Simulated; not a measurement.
Response to strain in ZnCu2SnS4

Take ZnCu₂SnS₄ (space group I-4, No. 82) as the base.

```yaml
crystal:
  lattice:
    - [-2.65874, 2.65874, 5.32154]
    - [2.65874, -2.65874, 5.32154]
    - [2.65874, 2.65874, -5.32154]
  atoms:
    - { symbol: Cu, position: [0.00000, 0.00000, 0.00000] }
    - { symbol: Cu, position: [0.75000, 0.25000, 0.50000] }
    - { symbol: Zn, position: [0.25000, 0.75000, 0.50000] }
    - { symbol: Sn, position: [0.50000, 0.50000, 0.00000] }
    - { symbol: S, position: [0.36981, 0.90003, 0.00920] }
    - { symbol: S, position: [0.09997, 0.10917, 0.46979] }
    - { symbol: S, position: [0.89083, 0.36062, 0.99080] }
    - { symbol: S, position: [0.63938, 0.63019, 0.53021] }
```

Cartesian axes are those of the cell as printed.

Strains are applied to the cell and any free atomic positions relax.

All numbers come from LDA, no SOC.

Notes on the quantities. energy relative to the base: free energy F; pressure: mean of the normal stresses, compression positive.

```csv
change,band gap,energy relative to the base,pressure,shortest interatomic distance
base,0.14 eV,0 meV/atom,0.00 GPa,2.245 Å
uniaxial strain ε_xx = −3.00 %,0.21 eV,+6.3 meV/atom,2.85 GPa,2.221 Å
uniaxial strain ε_xx = −2.25 %,___,___,___,___
uniaxial strain ε_xx = −0.75 %,0.17 eV,+0.4 meV/atom,0.67 GPa,2.239 Å
```

What belongs in the blanks?


- uniaxial strain ε_xx = −2.25 %, band gap: 0.20 eV
- uniaxial strain ε_xx = −2.25 %, energy relative to the base: +3.5 meV/atom
- uniaxial strain ε_xx = −2.25 %, pressure: 2.10 GPa
- uniaxial strain ε_xx = −2.25 %, shortest interatomic distance: 2.227 Å

Stability against distortions was not tested. The final runs are not spin-polarised. A zero or small gap of ZnCu2SnS4 can be the functional's error rather than a property of the material.
